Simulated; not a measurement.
## LiF under load (space group I4/mmm): band-edge transport data

Input:

```
CELL_PARAMETERS angstrom
      0.00000     2.03098     1.91338
      2.03098     0.00000     1.91338
      2.03098     2.03098     0.00000
ATOMIC_POSITIONS crystal
  Li 0.00000 0.00000 0.00000
  F  0.50000 0.50000 0.50000
```

All values below come from PBE, rigid bands (plane waves, PAW, scalar-relativistic). Condition of this run: uniaxial stress along [001] of 6 GPa (compression positive) (the target of the relaxation). Cell: cell and atoms relaxed with PBEsol, then loaded as said.

| Property | Result |
|---|---|
| band gap | 9.34 eV |
| electron conductivity mass (300 K, dilute) | 0.91 (x), 0.91 (y), 0.93 (z) mₑ |
| hole conductivity mass (300 K, dilute) | 3.6 (x), 3.6 (y), 3.8 (z) mₑ |
| effective density of states N_c (300 K) | 2.3e19 cm⁻³ |
| effective density of states N_v (300 K) | 7.2e20 cm⁻³ |
| density-of-states mass, electrons | 0.93 mₑ |
| density-of-states mass, holes | 9.4 mₑ |
| Seebeck coefficient, n-type 1e19 cm⁻³, 300 K | -285 μV/K |
| best n-type power factor at 300 K for τ = 10 fs (best axis; densities from 1e16 to 1e21 cm⁻³ tried, whether or not they can be reached) | 4.0 μW/(cm·K²) at 1e20 cm⁻³ |
| Seebeck coefficient, p-type 1e19 cm⁻³, 300 K | 603 μV/K |

Rigid bands; masses and Seebeck coefficients take one relaxation time τ for all states and one kind of carrier; polarons and phonon drag are left out. Spin-orbit coupling is left out. Geometry: cell and atoms relaxed with PBEsol.
